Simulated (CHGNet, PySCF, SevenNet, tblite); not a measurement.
**Equilibrium lattice constant a of antifluorite Li₂Se: levels of theory against measurement**

Reference value: 6.002 Å (measured, temperature not stated, not corrected to a static lattice; as tabulated in Syrotyuk et al. (2015), arXiv:1510.06546).

### Question
What do GFN2-xTB, CHGNet 0.3.0, SevenNet-0, SevenNet-l3i5, PBE give, and how far is each from the reference?

### Answer

```csv
level (code),value (Å),difference (%)
GFN2-xTB (tblite),6.078,+1.27
CHGNet 0.3.0,5.998,-0.07
SevenNet-0,6.065,+1.05
SevenNet-l3i5,6.062,+1.00
PBE (PySCF),6.011 ± 0.02,+0.15
```

The reference's temperature isn't stated, so close values are not ranked against it.

The measured value isn't corrected to a static lattice, so vibrations enter the comparison. A static lattice is as a rule a little smaller than the measured one.  A ± on a computed value is a rough bar: the spread of its extrapolation, a floor set from checks against published values, or a statistical error. GFN2-xTB: the method was fitted mainly to molecules. GFN2-xTB: the run uses a supercell at the zone centre in place of a k mesh.

Machine-learned potentials (CHGNet 0.3.0, SevenNet-0, SevenNet-l3i5) are trained on DFT data: a solid inside that data is no test of them.

Differences are worked out from the printed values.
